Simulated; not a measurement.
## Input and output of a self-consistent single point for InSb (R3m, 2 atoms in the cell) (unnamed code)

Method of the run: LDA (PW92), PAW files made with PBE (plane waves; the unnamed code).

Input as run:

Unnamed-code input:
```yaml
crystal:
  lattice:
    - [0.00000000, 3.23028000, 3.23028000]
    - [3.23028000, 0.00000000, 3.23028000]
    - [3.23028000, 3.23028000, 0.00000000]
  atoms:
    - { symbol: In, position: [0.00446800, 0.00446800, 0.00446800] }
    - { symbol: Sb, position: [0.25000000, 0.25000000, 0.25000000] }
basis:
  ecutwfc: 420.0 eV
kpoints:
  mp_grid: { grid: [7, 7, 7] }
hamiltonian:
  xc: lda
  pseudopotentials: { paw: { folder: ./paw }, kind: paw }
scf:
  occupations: { method: fermi_dirac, width: 0.01 eV }
output:
  forces: true
  eigenvalues: true
  stress: true
```

Output, abridged:

```
WARN dft: RAYON_NUM_THREADS=1 ignored (pool sized by the plan → 1); use --threads N
Pseudopotentials: kind: paw
Pseudopotential: In, paw, valence charge 13
Pseudopotential: Sb, paw, valence charge 15
Crystal: 2 atoms, lattice volume = 67.414 Å³
Basis set: ecut = 420 eV, 1363 PW (Γ)
Bands: 18, of which v1, the nominal top of the filled ones, is band 14 counted from 1 (13 counted from 0)
Symmetry: 6 space group operations
Space group: R3m (ITA 160), of the structure as read, at distance tolerance 4.1e-5 Å
k-points: 44 of 343 (time reversal used)
PAW frozen core: In, regenerated for the run's functional, and the local potential with it
PAW frozen core: Sb, regenerated for the run's functional, and the local potential with it
Initial density: superposition of atomic densities (chi_scale 0.1, normalization cell, long waves kept (reshape's long-wave potential 0.00 eV rms))
Initial wavefunctions: pseudopotential atomic-orbital guess
Eigensolver: davidson
Functional: x = slater, c = lda
SCF iter   1: F=—  HF=-11793.347554 eV  |F-HF|=—  |Δ(HF+E_count)|=         —  Δρ=2.16e-2  dr2=3.04e-1  ethr=3.10e-3  ⟨swp⟩=6.2  Hψ=4262  notcnv=0
all-band conjugate gradients solve this SCF's bands
preconditioner: auto → Kerker (q_TF=auto, 2.357 Å⁻¹)
SCF iter   2: F=—  HF=-11793.290888 eV  |F-HF|=—  |Δ(HF+E_count)|=   5.67e-2  Δρ=1.39e-2  dr2=1.45e-1  ethr=1.08e-3  ⟨swp⟩=2.0  Hψ=1313  notcnv=0
SCF iter   3: F=—  HF=-11793.256637 eV  |F-HF|=—  |Δ(HF+E_count)|=   3.43e-2  Δρ=3.10e-3  dr2=1.58e-2  ethr=5.17e-4  ⟨swp⟩=2.9  Hψ=1199  notcnv=0
SCF iter   4: F=—  HF=-11793.253940 eV  |F-HF|=—  |Δ(HF+E_count)|=   2.70e-3  Δρ=1.33e-3  dr2=2.78e-3  ethr=5.64e-5  ⟨swp⟩=2.9  Hψ=1410  notcnv=0
SCF iter   5: F=—  HF=-11793.253957 eV  |F-HF|=—  |Δ(HF+E_count)|=   1.75e-5  Δρ=2.45e-4  dr2=5.54e-5  ethr=9.92e-6  ⟨swp⟩=3.0  Hψ=1222  notcnv=0
SCF iter   6: F=—  HF=-11793.254007 eV  |F-HF|=—  |Δ(HF+E_count)|=   4.96e-5  Δρ=5.36e-5  dr2=1.85e-6  ethr=1.98e-7  ⟨swp⟩=2.2  Hψ=1193  notcnv=0
SCF iter   7: F=-11793.254008 eV  HF=-11793.254008 eV  |F-HF|=7.38e-8  |Δ(HF+E_count)|=   1.15e-6  Δρ=1.09e-5  dr2=7.93e-8  ethr=3.57e-10  ⟨swp⟩=4.9  Hψ=4236  notcnv=0
SCF 1 converged in 7 iterations: F = -11793.254008 eV  dr2 = 7.93e-8
SCF converged after 7 iterations
Free energy (F): -11793.254008 eV
Harris-Foulkes:  -11793.254008 eV  (|F-HF|=7.38e-8)
Internal energy: -11793.253927 eV  (E = F + TS)
E sigma→0 (E₀):  -11793.253968 eV
Entropy (-TS):   -0.000081 eV (-0.040 meV/atom)
Fermi energy:    7.362818 eV
--- Per-component energies (eV) ---
  E_band       = -262.515056
  E_kinetic    = 384.949103
  E_local      = -3122.733101  (includes V_loc(G=0)·N_el)
  E_nonlocal   = 725.127243
  E_hartree    = 1286.730248
  E_xc         = -240.282859
  E_vxc        = -181.505464  (∫ρ·V_xc dr)
  E_paw        = -8466.434774  (= ΣΔE_a)
  E_vpaw       = -641.817047  (= ΣTr[D̂ρ^β])
  E_aug_tail   = 0.000186  (compensation charges beyond the density's cutoff)
  E_ewald      = -2361.453319
  E_core_change = 0.843345  (= ΣΔE_core)
  E_smearing   = -0.000081  (= −TS)
  E_closure    = 0.000000  (closes the sum)
  Σ components = -11793.254008   (vs F -11793.254008, Δ=0.00e0)
--- Forces (eV/Å), atoms counted from 1 ---
  atom   1  In    -0.21071087    -0.21071087    -0.21071087
  atom   2  Sb     0.21071035     0.21071035     0.21071035
  max |Σ_I F_I| component: 5.16e-7 eV/Å
--- Stress (GPa, compression-positive) ---
       -0.155199       0.550774       0.550774
        0.550774      -0.155199       0.550774
        0.550774       0.550774      -0.155199
  P = ⅓ Tr σ = -0.1552 GPa (-1.552 kbar)
  The stress holds the Pulay correction. Without it, at fixed plane waves, as pw.x and ABINIT print it: P = -0.1702 GPa
--- Band table (eV; the first three rows and the last of 44) ---
  k-point 0: bands = ["-21.2187", "-21.2088", "-21.2088", "-21.1920", "-21.1920", "-7.2736", "-7.2561", "-7.2561", "-7.1717", "-7.1717", "-3.5518", "6.9239", "7.1769", "7.3628", "7.3628", "10.1821", "10.1821", "10.3383"]
  k-point 1: bands = ["-21.2185", "-21.2087", "-21.2086", "-21.1919", "-21.1918", "-7.2749", "-7.2603", "-7.2523", "-7.1723", "-7.1718", "-3.3665", "5.1232", "6.9384", "7.1022", "8.1519", "10.5213", "10.6459", "10.7626"]
  k-point 2: bands = ["-21.2182", "-21.2085", "-21.2084", "-21.1918", "-21.1913", "-7.2937", "-7.2543", "-7.2449", "-7.1727", "-7.1708", "-2.8622", "3.1777", "6.4999", "6.6693", "7.9453", "10.9254", "11.1618", "12.4276"]
  k-point 43: bands = ["-21.2187", "-21.2075", "-21.2073", "-21.1919", "-21.1916", "-7.3262", "-7.2313", "-7.2280", "-7.1750", "-7.1730", "-2.0098", "1.5003", "5.1509", "6.0808", "8.8615", "10.9201", "11.6538", "13.7411"]
```

The run converged in 7 iterations.

The starting cell has typed, rounded lattice constants, without a prior relaxation at this level. Its lattice was rescaled by up to half a per cent. One atom was moved a little off its site on purpose. Spin-orbit coupling is off. The unnamed code's pressure includes its estimate of the finite-basis (Pulay) stress. The run gives no clean gap (levels at the Fermi energy touch, overlap or are partly filled at this smearing), which alone does not show that the compound is a metal.
